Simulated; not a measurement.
Seebeck coefficient (μV/K, mean over directions) of p-type CaS (Fm-3m) against carrier density, PBEsol, rigid bands. Computed gap 2.16 eV; densities at which minority carriers matter at this gap, or further valleys turn the trend, are left out. Conductivity mass 0.80 mₑ (harmonic mean over directions), N_v = 5.4e19 cm⁻³ at 300 K.

```tsv
hole density	300 K	500 K
1e16 cm⁻³	950	?
1e17 cm⁻³	?	820
1e18 cm⁻³	553	622
3e18 cm⁻³	?	527
1e19 cm⁻³	356	424
3e19 cm⁻³	265	331
1e20 cm⁻³	171	232
3e20 cm⁻³	101	151
1e21 cm⁻³	50	82
```

Problem. Complete the blanks.

Solution. 
- 1e16 cm⁻³, 500 K: 1018
- 1e17 cm⁻³, 300 K: 751
- 3e18 cm⁻³, 300 K: 459

Rigid bands with a gap fixed in temperature, one relaxation time for all states, no polarons or phonon drag, and whether or not such doping can be reached. Spin-orbit coupling is left out; where it splits the top of the valence band, N_v and the p-type Seebeck coefficient come out somewhat high without it.
